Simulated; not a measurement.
CdS in the zinc blende type, held in plane at the (001) lattices named and relaxed along the normal at PBE; tensile side. Left out are strains over 5 %, unequal in-plane strains and gaps under 0.1 eV.

The numbers are results of PBE (plane waves to 420 eV, PAW), not measurements. No spin–orbit coupling; its effect on the gap is small in CdS, whose valence-band top is mainly sulfur p.

```json
[
 {"in-plane lattice of": "InP", "in-plane strain (%)": "0.5900", "PBE gap (eV)": "1.01"},
 {"in-plane lattice of": "CdS +1 %", "in-plane strain (%)": "1.000", "PBE gap (eV)": "withheld"},
 {"in-plane lattice of": "HgS", "in-plane strain (%)": "1.130", "PBE gap (eV)": "0.98"},
 {"in-plane lattice of": "MgSe", "in-plane strain (%)": "1.170", "PBE gap (eV)": "0.97"},
 {"in-plane lattice of": "CdSe -3 %", "in-plane strain (%)": "1.440", "PBE gap (eV)": "0.96"},
 {"in-plane lattice of": "CdSe -2 %", "in-plane strain (%)": "2.480", "PBE gap (eV)": "0.90"},
 {"in-plane lattice of": "CdSe", "in-plane strain (%)": "4.570", "PBE gap (eV)": "0.80"}
]
```

**Question.** Fit y = a + b x to the rows shown by least squares, with x the second column and y the third, and predict the withheld row.

**Answer.** The fit gives a = 1.036 and b = -0.0524, with a root-mean-square miss of 0.004 on the rows shown. At x = 1.000 it predicts 0.98; the run gives 0.98, a miss of 0.00.
